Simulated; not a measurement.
Take SiS2 (space group Ibam, No. 72; a = 5.803 Å, b = 9.892 Å, c = 5.546 Å; made of chains) as the base. Axes: x, y, z lie along a, b, c of the conventional cell.

Method: r2SCAN (PAW, scalar-relativistic without spin-orbit coupling).

Base values:

- Smallest direct gap = 3.61 eV
- Pressure = 0.0 kbar
- Band gap = 3.31 eV
- Gap character = indirect, Σ₀–Γ (22 % along) → k = (3/8, 3/8, -3/8) in the run's primitive reciprocal basis

Modification: the cell is compressed by 4.71 % along x with no lateral relaxation; the atoms relax in the strained cell.

Question: What does the calculation give for the smallest direct gap, largest internal atomic displacement, pressure, band gap and gap character after the change?

Answer: The smallest direct gap decreases by 0.03 eV, from 3.61 eV to 3.58 eV; the largest internal atomic displacement comes out as 0.049 Å; the pressure (mean of the normal stresses, compression positive) goes from zero to 2.4 kbar; the band gap drops by 0.102 eV to 3.20 eV; the gap character goes from indirect, Σ₀–Γ (22 % along) → k = (3/8, 3/8, -3/8) in the run's primitive reciprocal basis to indirect, Σ₀–Γ (22 % along) → G₀–X (50 % along). By symmetry, both conduction-band minima lie on the same line, along z through Γ and X, so the new label is no jump to another part of the zone. The edges are read off sampled k-points (a mesh point before, a point on the band path after), so the label alone doesn't show that the minimum moves along that line.

No phonon test of stability was made. No dispersion term is included, though the crystal is made of layers, chains or molecules, so its spacings can come out too wide.
